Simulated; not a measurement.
**Response to strain in SnSe2**

Consider SnSe2 in the CdI2 type structure (space group P-3m1, No. 164; layered, stacked along the Cartesian z axis).

```yaml
crystal:
  lattice:
    - [3.84028, 0.00000, 0.00000]
    - [-1.92014, 3.32578, 0.00000]
    - [0.00000, 0.00000, 6.00569]
  atoms:
    - { symbol: Sn, position: [0.00000, 0.00000, 0.00000] }
    - { symbol: Se, position: [0.33333, 0.66667, 0.26533] }
    - { symbol: Se, position: [0.66667, 0.33333, 0.73467] }
```

Cartesian axes are those of the cell as printed.

Strains are applied to the cell and any free atomic positions relax; under biaxial strain the out-of-plane vector relaxes too.

Levels (PAW): PBE-D3(BJ) (420 eV, spin-orbit coupling left out); r2SCAN+rVV10 (500 eV, without spin-orbit coupling).

The base cell above is that of PBE-D3(BJ); each level relaxes its own structures.

Notes on the quantities. pressure: mean of the normal stresses, compression positive.

```tsv
case	pressure, PBE-D3(BJ)	pressure, r2SCAN+rVV10
biaxial strain −3.68 %, plane normal [001], relaxed out of plane	3.29 GPa	[?]
biaxial strain +0.97 %, plane normal [001], relaxed out of plane	-0.68 GPa	-0.81 GPa
isotropic strain −5.42 %	10.2 GPa	10.2 GPa
isotropic strain −1.14 %	1.52 GPa	1.50 GPa
uniaxial strain ε_yy = +1.69 %	-0.80 GPa	-0.83 GPa
uniaxial strain ε_yy = +3.63 %	-1.61 GPa	[?]
strain tensor (xx, yy, zz, yz, xz, xy) = (−1.26, +0.32, −0.53, −0.62, +2.38, −0.91) %	0.73 GPa	[?]
strain tensor (xx, yy, zz, yz, xz, xy) = (−0.37, +1.17, −1.53, +0.42, +0.91, −0.78) %	0.01 GPa	-0.07 GPa
tensor shear ε_xz = +0.87 %	0.02 GPa	[?]
```

### Question
Complete the table.

### Answer

- biaxial strain −3.68 %, plane normal [001], relaxed out of plane, pressure, r2SCAN+rVV10: 3.80 GPa
- uniaxial strain ε_yy = +3.63 %, pressure, r2SCAN+rVV10: -1.66 GPa
- strain tensor (xx, yy, zz, yz, xz, xy) = (−1.26, +0.32, −0.53, −0.62, +2.38, −0.91) %, pressure, r2SCAN+rVV10: 0.71 GPa
- tensor shear ε_xz = +0.87 %, pressure, r2SCAN+rVV10: 0.01 GPa

The two levels differ by at most about 0.5 GPa. They put the cases in the same order.

The mesh was chosen for an insulator and is coarse for the gapless case. No phonon test of stability was made. The final runs are not spin-polarised.
